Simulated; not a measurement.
Functionals compared on the (11-21) surface of hcp Lu in its 1x1 cell, outermost plane spacing 0.83 Å in the ideal cut, in the program (plane waves, PAW). The structure was relaxed with PBE; the other rows are single points on it, each with its references at the same level. Cutoff 420 eV (500 eV for r2SCAN).

Set-up: 13 atoms, 10.0 Å thick at the start (thin: gaps and levels are the slab's own); mesh 7x7x1; 0.1 eV smearing; dipole correction on; all atoms relaxed; start symmetry kept, larger cells not searched; no spin, no spin-orbit, no U. These notes are the PBE run's.

| functional | surface energy (J/m²) | work function of the top face (eV) | rough cost of the single point |
|---|---|---|---|
| PBE | 1.25 | 3.02 | – |
| LDA | 1.43 | 3.21 | about 7 core-minutes (a rough figure) |
| PBEsol | 1.37 | 3.08 | roughly 7 core-minutes |
| RPBE | … | … | very roughly 8 core-minutes |
| r2SCAN | 1.37 | 3.05 | about 16 core-minutes (a rough figure) |

Task: What belongs in the gaps?

Result: 
- RPBE, surface energy (J/m²): 1.14
- RPBE, work function of the top face (eV): 2.91

The program is a quantum-chemistry and plane-wave code.
